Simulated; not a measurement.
**MnO under a change: non-magnetic**

The reference is MnO in the rock salt structure (space group Fm-3m, No. 225; a = 4.4721 Å; ferromagnetic). This is not the ground state: real MnO is an antiferromagnetic insulator.

Modification: spin polarisation is switched off and the cell is relaxed again.

Method: PBEsol+U (U_eff on d states: Mn 3.90 eV) (PAW; 420 eV plane waves; no spin-orbit coupling). Γ-centred 19×19×19 mesh, Fermi–Dirac width 0.05 eV, for the changed cell.

Volume per atom: 8.56 Å³ (base 11.18 Å³)
Space group (of the atoms, moments ignored): Fm-3m (No. 225) (base Fm-3m (No. 225))
Shortest interatomic distance: 204.6 pm (base 223.6 pm)
Energy relative to the base (σ→0): +1.81 eV/atom (to 0.01 eV only: unlike meshes or grids)
Band gap: zero (base zero)

Final structure:

```
CELL_PARAMETERS angstrom
      0.00000     2.04579     2.04579
      2.04579     0.00000     2.04579
      2.04579     2.04579     0.00000
ATOMIC_POSITIONS crystal
  O  0.00000 0.00000 0.00000
  Mn 0.50000 0.50000 0.50000
```

Cost of the whole job for the changed cell (relaxation, final SCF and bands): very roughly 60 core-seconds.

Magnetic state unchecked against other starts. Relaxations can't break the symmetry they start with, and stability was not tested.
